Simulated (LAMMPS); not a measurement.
LAMMPS 22 Jul 2025, classical MD, EAM (NiAlH_jea.eam.alloy): NiAl, 2685 atoms.

```text
units metal
atom_style atomic
read_data unit.data
replicate 14 14 14
pair_style eam/alloy
pair_coeff * * NiAlH_jea.eam.alloy Ni Al
region ball sphere $(lx/2) $(ly/2) $(lz/2) $(lx/2.05) side out units box
delete_atoms region ball
change_box all x delta 0.0 $(lx) y delta 0.0 $(ly) z delta 0.0 $(lz) units box
velocity all create 1600 4928 dist gaussian loop geom
fix 1 all nve
fix 2 all langevin 800 800 0.08 9876 zero yes
timestep 0.002
thermo 100
run 300
reset_timestep 0
write_restart start.rst
```

```text
read_restart start.rst
pair_style eam/alloy
pair_coeff * * NiAlH_jea.eam.alloy Ni Al
neighbor 2.0 bin
neigh_modify every 1 delay 0 check yes
fix 1 all nve
timestep 0.002
thermo_style custom step temp pe etotal press
thermo_modify format float %.10g
thermo 100
group probe id 1:48
dump probe probe custom 1000000 forces.txt id fx fy fz
dump_modify probe sort id format float %.8g
run 5000
```

box: 80.8 × 80.8 × 80.8 Å, the particle off centre in vacuum.

start: generated B2 lattice, warmed in an untimed run.

Compared values: energy and forces of the first step, drift over the run.

Machine: one whole node, Arm Neoverse V2, 96 cores on 1 socket, no SMT, 1 L3 cache group.

Times are wall-clock medians of two to five runs, from launch to exit, with nothing else on the machine. Processes are pinned to neighbouring cores unless said otherwise. The times hold for this build (PyPI wheel: MPICH, OPENMP and OPT packages). Scratch files lie in a memory file system. A preparatory run goes ahead and isn't timed.

Started as
```bash
# ahead of the timed run: OMP_NUM_THREADS=1 mpirun -np 48 lmp -in in.warm -log none -nocite
OMP_NUM_THREADS=1 mpirun -np 64 lmp -in in.lmp -log log.lammps -nocite
```
(64 ranks, balance = none (default)) it takes 2.5 s and 148 neighbour list builds.

Task: Predict the time once the run is changed to 88 ranks, balance = balance 1.05 shift xyz 20 1.02.

Result: About 0.90 s (3 runs within 1 %): 2.7× as fast, on 88 cores in place of 64, so 0.50× the core-time. The largest move is in other (Other): 1.2 s to 0.036 s. Communication takes 3 % of the loop at a mean of 42 atoms a rank and 38 % at 31. What the program resolved moves too: grid of ranks from 4 by 4 by 4 to 2 by 4 by 11. Neighbour list builds go from 148 to 147. Change in the result: energy equal as printed, forces on 48 atoms equal as printed, drift of the total energy 0.0044 meV an atom.
